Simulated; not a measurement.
Subject: the formation energy of SiC (P6₃/mmc) from the elements. Reaction: C (graphite) + Si (diamond) → SiC (P6₃/mmc). A negative value means that the right-hand side lies lower. The value is per atom of the solid. This SiC is a hypothetical phase of flat, h-BN-like layers, kept flat by symmetry; the known polytypes of SiC are tetrahedral and lie lower.

SiC (P6₃/mmc), 4 atoms in the cell, k-point mesh 12×12×4 on the run's own vectors.
```yaml
crystal:
  lattice:
    - [3.12304, 0.00000, 0.00000]
    - [-1.56152, 2.70463, 0.00000]
    - [0.00000, 0.00000, 5.21823]
  atoms:
    - { symbol: Si, position: [0.33333, 0.66667, 0.25000] }
    - { symbol: Si, position: [0.66667, 0.33333, 0.75000] }
    - { symbol: C, position: [0.33333, 0.66667, 0.75000] }
    - { symbol: C, position: [0.66667, 0.33333, 0.25000] }
```

C (graphite, P6₃/mmc), 4 atoms in the cell, k-point mesh 18×18×6 on the run's own vectors. Conventional cell: a = b = 2.4650 Å, c = 6.7419 Å, α = β = 90.00°, γ = 120.00°.

Si (diamond, Fd-3m), 2 atoms in the cell, k-point mesh 10×10×10 on the run's own vectors. Conventional cell: a = 5.421 Å, b = 5.421 Å, c = 5.421 Å, α = 90.00°, β = 90.00°, γ = 90.00°.

Computed with an electronic-structure code (plane waves, PAW), the program's default PAW set, cutoff 420 eV, 500 eV for r2SCAN. The structures are at rest with PBE+D3(BJ); other levels are single points on them. HSE06 runs on coarser k-point meshes, mended by the PBE difference between the two meshes. Some cells are metallic or hold partly filled levels, where a hybrid on a coarse mesh is less sure. Neutral cells; Fermi-Dirac smearing of at most 0.05 eV in the solids, energies taken to zero width. The lattices are those relaxed with PBE+D3(BJ), so at other levels the solids can be strained, which adds to the spread. A dispersion term (D3(BJ), or D4 for r2SCAN) was computed beside these levels and is taken off wherever the name lacks it. No zero-point or thermal terms.

Question: Estimate the value that r2SCAN returns for this input.

Answer: 0.19 eV/atom, for C (graphite) + Si (diamond) → SiC (P6₃/mmc).

Question: What do the other levels give, and how wide is the spread?

Answer: 
```
Level      value (eV/atom)  less r2SCAN
---------  ---------------  -----------
PBE                   0.24         0.05
r2SCAN+D4             0.16        -0.03
HSE06                 0.21         0.02
```

The levels span 0.08 eV/atom, from r2SCAN+D4 (0.16) to PBE (0.24).

The program is a code for electronic structure.
